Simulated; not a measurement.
Start of a relaxation of fcc Pd (0 0 1) on tetragonal PbTiO3 (0 0 1) (film strained to the substrate, started from cuts of the bulks and a machine-learned relaxation; slabs Pb3Ti3O9 and Pd12, which can lie off the formulas), prepared with a machine-learned potential:

```xyz
27
Lattice="3.8390 0.0000 0.0030 0.0000 3.8390 -0.0307 0.9809 -1.8174 27.2572" Properties=species:S:1:pos:R:3 pbc="T T T"
Pb     3.9331    -0.1611     3.4303
Ti     2.0207     1.7359     1.3115
O      1.9247     1.8506     4.3168
O      1.9773    -0.1366     1.8710
O      3.8982     1.7828     1.8580
Pb     3.8463    -0.0520     8.2370
Ti     1.9300     1.8523     6.0779
O      1.9265     1.8802     9.0568
O      1.9258    -0.0646     6.5983
O      3.8459     1.8546     6.5849
Pb     3.7684    -0.0848    13.0317
Ti     1.9288     1.8980    10.8220
O      2.2303     2.2207    14.0758
O      1.9690     0.0027    11.3377
O      3.8668     1.9443    11.3213
Pd     1.2488     1.3436    17.7925
Pd     3.1807    -0.5633    17.8191
Pd     3.2028     1.2981    15.7399
Pd     1.2437    -0.5824    15.7187
Pd     1.2463     1.4408    21.9793
Pd     3.1659    -0.4792    21.9859
Pd     3.1741     1.3886    19.8892
Pd     1.2558    -0.5320    19.9069
Pd     1.2221     1.5357    26.1045
Pd     3.1363    -0.3726    26.1860
Pd     3.1561     1.4918    24.0537
Pd     1.2371    -0.4274    24.0664
```

Method: PBE (plane waves to 420 eV, PAW). No spin–orbit coupling; the runs are not spin-polarised. Its k-point mesh 8×8×1, Fermi–Dirac width 0.05 eV.

Held fixed: cell quantities a, b, gamma; free forces relaxed under 0.04 eV/Å.

### Question
What does it relax into, and how much energy is released?

### Answer
The energy falls by 0.119 eV, and the end has space group P1.

```xyz
27
Lattice="3.8389 0.0002 0.0180 0.0001 3.8385 -0.0647 1.0877 -2.0603 27.0482" Properties=species:S:1:pos:R:3 pbc="T T T"
Pb     3.9546    -0.2673     3.4149
Ti     2.0492     1.6113     1.2428
O      2.0243     1.6786     4.2555
O      2.0384    -0.2888     1.8037
O      3.9589     1.6324     1.7800
Pb     3.9245    -0.1767     8.1564
Ti     2.0166     1.7075     6.0053
O      2.0038     1.7636     8.9760
O      2.0136    -0.2025     6.5479
O      3.9331     1.7177     6.5245
Pb     3.8601    -0.1322    12.9336
Ti     1.9994     1.7976    10.7249
O      2.2650     2.1394    14.0426
O      2.0284    -0.0945    11.2863
O      3.9339     1.8391    11.2629
Pd     1.2856     1.2394    17.6734
Pd     3.2246    -0.6603    17.7144
Pd     3.2357     1.2067    15.6147
Pd     1.2986    -0.6948    15.6379
Pd     1.2761     1.3212    21.7832
Pd     3.1921    -0.6018    21.8090
Pd     3.2044     1.2857    19.7307
Pd     1.2864    -0.6351    19.7541
Pd     1.2518     1.3905    25.8937
Pd     3.1725    -0.5284    25.9311
Pd     3.1835     1.3559    23.8414
Pd     1.2637    -0.5635    23.8647
```
